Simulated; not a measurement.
Take BeS in the zinc blende structure (space group F-43m, No. 216) as the base.

```
BeS
1.0
    0.00000     2.43806     2.43806
    2.43806     0.00000     2.43806
    2.43806     2.43806     0.00000
Be S
1 1
Cartesian
  0.00000   0.00000   0.00000
  1.21903   1.21903   1.21903
```

The values are results of PBE, scalar-relativistic without spin-orbit coupling, not measurements.

Strains are applied to the cell and any free atomic positions relax.

One change was made to it. Results:

| quantity | base | after |
|---|---|---|
| pressure | 0.00 GPa | -4.93 GPa |
| band gap | 3.15 eV | 3.27 eV |
| hole mass (degenerate bands, along [100]) | 0.34, 0.57, 0.57 mₑ (at Γ) | 0.33, 0.62, 0.62 mₑ (at Γ) |
| smallest direct gap | 5.61 eV | 5.27 eV |

Problem. Which change produced these results?
A) isotropic strain +2.50 %
B) isotropic strain +2.00 %
C) isotropic strain −0.50 %
D) isotropic strain −2.00 %

Solution. B, isotropic strain +2.00 %. For comparison, the pressure in the other runs: isotropic strain −0.50 % gives 1.44 GPa; isotropic strain +2.50 % gives -5.98 GPa; isotropic strain −2.00 % gives 6.31 GPa.

Effective masses come from finite differences of ±0.01 Å⁻¹. Whether these cells are dynamically stable was not tested.
